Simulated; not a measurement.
We consider L1₂ (Cu3Au-type) Pt3Co, described by HSE06 (PAW).

Settings: plane-wave cutoff 460 eV, 8×8×8 k mesh, Fermi–Dirac smearing 0.05 eV, spin-polarised with parallel moments, scalar-relativistic PAW data made under PBE.

Computed at the level's own relaxed cell.

**Question.** Give the computed magnetic moment (largest site, within a sphere), lattice constant a, equilibrium volume per atom, bulk modulus B0 and pressure derivative B′ of the bulk modulus.

**Answer.** 
- magnetic moment (largest site, within a sphere) = 2.49 μB
- lattice constant a = 3.880 Å
- equilibrium volume per atom = 14.60 Å³/atom
- bulk modulus B0 = 230 GPa
- pressure derivative B′ of the bulk modulus = 6.0

Moments are spin moments.

Spin–orbit coupling is not included.

Computed values are for the static lattice.

The result took very roughly 70 core-minutes.
